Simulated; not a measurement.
Take KF in the rock salt structure (space group Fm-3m, No. 225; a = 5.421 Å) as the base. Axes: x, y, z lie along the cube axes.

Level of theory: PBE (PAW; 420 eV plane waves; without spin-orbit coupling).

For the base:

Band gap: 5.96 eV

The change: a free-standing slab of 5 layers (10 atoms, 2 a layer) is cut normal to the z axis, with 15 Å of vacuum and the in-plane cell held at bulk.

What does the calculation give for the excess energy per area of both faces, band gap and change of the spacing d23 from its bulk value of 2.710 Å after the change?

The excess energy per area of both faces (slab less bulk energy over the cell's area: twice a surface energy) comes out as 0.36 J/m²; the band gap shrinks by 0.77 eV to 5.19 eV; the change of the spacing d23 from its bulk value of 2.710 Å amounts to +0.3 %.

Slab and bulk use different k-meshes, which limits the precision of the excess energy. Stability against distortions was not tested.
